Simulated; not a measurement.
Consider CsPbCl3 in the cubic perovskite structure (space group Pm-3m, No. 221).

```
CsPbCl3
1.0
    5.52086     0.00000     0.00000
    0.00000     5.52086     0.00000
    0.00000     0.00000     5.52086
Cs Pb Cl
1 1 3
Direct
  0.00000   0.00000   0.00000
  0.50000   0.50000   0.50000
  0.50000   0.00000   0.50000
  0.00000   0.50000   0.50000
  0.50000   0.50000   0.00000
```

Cartesian axes are those of the cell as printed.

Level of theory: DFT with LDA, PAW potentials and a 420 eV plane-wave cutoff, without spin-orbit coupling.

Modification: the cell is scaled by 0.9880 in all directions, atoms relaxed at fixed cell.

Question: Predict the stress tensor and what it implies for the stiffness.

Answer: Stress of the strained cell less that of the base (GPa, compression positive):
```
   1.17    0.00    0.00
   0.00    1.17    0.00
   0.00    0.00    1.17
```

Then B = −ΔP/(ΔV/V₀) with ΔV/V₀ = -0.0356 gives secant stiffness values (nonlinear terms included at this strain): B ≈ 33 GPa.

As a check, the harmonic strain energy −½ V₀ Δσ:ε is 4.4 meV/atom; the computed energy rise is 4.2 meV/atom.

Whether these cells are dynamically stable was not tested. Many cubic perovskites are stable only at high temperature; tilts and polar distortions were not tested. This is not the structure that CsPbCl3 has at room temperature and ambient pressure.
